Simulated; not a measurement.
# By hand: surface energy of the Hf(0001) slab, the mean of its two faces

We look at the surface energy of the Hf(0001) slab, the mean of its two faces. Reaction: 9 Hf (hcp) → cell A.

A: a slab of Hf (hcp, P6₃/mmc) cut along (0001), 9 atoms, hexagonal cell of 3.20 Å (8.9 Å²), symmetry P-6m2, 20.1 Å thick under 16 Å of vacuum, in-plane vectors held at the crystal's; planes from bottom to top: Hf × 9; all atoms within 0.5 Å of the crystal's sites, so no reconstruction; spin state with PBE: run without spin.

Method: PAW, neutral cells at 0 K with nuclei at rest, on structures from PBE. The program runs with its default PAW set. Other levels take these structures. The lattices are those relaxed with PBE, so at other levels the solids can be strained, which adds to the spread. A dispersion term (D3(BJ), or D4 for r2SCAN) was computed beside these levels and is taken off wherever the name lacks it. Spin-orbit coupling is left out.

Total energies of the cells in eV, at zero smearing width. They compare only within one column; the weights balance every element.

| cell | atoms | weight | r2SCAN | PBE+D3(BJ) |
|---|---|---|---|---|
| A: Hf(0001) slab | 9 | +1 | -141595.38706 | -141493.87940 |
| Hf (hcp) | 2 | −9/2 | -31466.12168 | -31443.61664 |

r2SCAN: (-141595.38706) − 9/2 × (-31466.12168) = 2.1605 eV; dividing by 2 × 8.891 Å² and converting at 16.022 J/m² per eV/Å² gives 1.95 J/m².

PBE+D3(BJ): (-141493.87940) − 9/2 × (-31443.61664) = 2.3955 eV; dividing by 2 × 8.891 Å² and converting at 16.022 J/m² per eV/Å² gives 2.16 J/m².
